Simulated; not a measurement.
## A computed series for MoSi2: response to strain

Start from MoSi$_{2}$ (space group I4/mmm, No. 139; a = 3.174 Å, c = 7.779 Å; relaxed with 0.1 eV smearing). Axes: x, y, z lie along a, b, c of the conventional cell.

Strains are applied to the cell and any free atomic positions relax.

The values are results of DFT with LDA, PAW potentials and a 420 eV plane-wave cutoff, without spin-orbit coupling, not measurements.

Candidates:
(a) uniaxial strain ε_xx = −0.50 %
(b) uniaxial strain ε_xx = −1.00 %
(c) uniaxial strain ε_xx = +3.00 %
(d) uniaxial strain ε_xx = −1.50 %

Notes on the quantities. energy relative to the base: free energy F.

Task: Order them by energy relative to the base, highest first.

Result: (c) uniaxial strain ε_xx = +3.00 % (+15 meV/atom), (d) uniaxial strain ε_xx = −1.50 % (+4.0 meV/atom), (b) uniaxial strain ε_xx = −1.00 % (+1.8 meV/atom), (a) uniaxial strain ε_xx = −0.50 % (+0.4 meV/atom)

No phonon test of stability was made. The final runs are not spin-polarised.
